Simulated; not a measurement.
Step by step: formation energy of BeS (NiAs type, P6₃/mmc) from the elements

We look at the formation energy of BeS (NiAs type, P6₃/mmc) from the elements. Reaction: S (Fddd) + Be (hcp) → BeS (NiAs type). The sign is products less reactants. The value is per atom of the solid.

BeS (NiAs type, P6₃/mmc), 4 atoms in the cell; this is a structure built by hand that this text hasn't matched to a measured one. Conventional cell: a = b = 3.2548 Å, c = 5.1723 Å, α = β = 90.00°, γ = 120.00°.

The program with PAW potentials; structures come from PBE+D3(BJ) relaxations, nuclei static, no net charge. The program runs with its default PAW set. Other levels take these structures. The lattices are those relaxed with PBE+D3(BJ), so at other levels the solids can be strained. Larger cells are relaxed from a start prepared with the learned potential CHGNet, on a coarser mesh till forces fall under 0.03 eV/Å, which some starts already meet. A dispersion term (D3(BJ), or D4 for r2SCAN) was computed beside these levels and is taken off wherever the name lacks it.

Total energies of the cells in eV, at zero smearing width. They compare only within one column; the weights balance every element.

| cell | atoms | weight | r2SCAN |
|---|---|---|---|
| BeS (NiAs type) | 4 | +16 | -2000.86207 |
| S (Fddd) | 32 | −1 | -28985.86311 |
| Be (hcp) | 2 | −16 | -186.65115 |

r2SCAN: 16 × (-2000.86207) − (-28985.86311) − 16 × (-186.65115) = -41.512 eV; dividing by 64 atoms gives -0.65 eV/atom.

What follows from the r2SCAN value: A formula unit of BeS has 2 atoms, so it forms with -0.6486 × 2 = -1.297 eV, or -125.1 kJ/mol at 96.485 kJ/mol per eV.
